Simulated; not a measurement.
```yaml
crystal:
  lattice:
    - [3.09500, 0.00000, 0.00000]
    - [-1.54750, 2.68035, 0.00000]
    - [0.00000, 0.00000, 15.18661]
  atoms:
    - { symbol: Si, position: [0.00000, 0.00000, 0.99996] }
    - { symbol: C, position: [0.00000, 0.00000, 0.12532] }
    - { symbol: Si, position: [0.66667, 0.33333, 0.16670] }
    - { symbol: C, position: [0.66667, 0.33333, 0.29168] }
    - { symbol: Si, position: [0.33333, 0.66667, 0.33319] }
    - { symbol: C, position: [0.33333, 0.66667, 0.45816] }
    - { symbol: Si, position: [0.00000, 0.00000, 0.49996] }
    - { symbol: C, position: [0.00000, 0.00000, 0.62532] }
    - { symbol: Si, position: [0.33333, 0.66667, 0.66670] }
    - { symbol: C, position: [0.33333, 0.66667, 0.79168] }
    - { symbol: Si, position: [0.66667, 0.33333, 0.83319] }
    - { symbol: C, position: [0.66667, 0.33333, 0.95816] }
```

All values below come from PBE (plane waves to 420 eV, PAW). Scalar-relativistic, without spin–orbit coupling; PBE gaps are too small against experiment. Its k-point mesh 9×9×2, Fermi–Dirac width 0.01 eV.

Problem. Which polytype is this, and how does it compare with the cubic form?

Solution. SiC 6H (hcchcc), stacking ACBABC, hexagonality 33 %, space group P6_3mc (one of the common polytypes of real SiC); -0.7 meV/atom against 3C, layer spacing over a = 0.8178 (ideal 0.8165), PBE gap 2.02 eV.
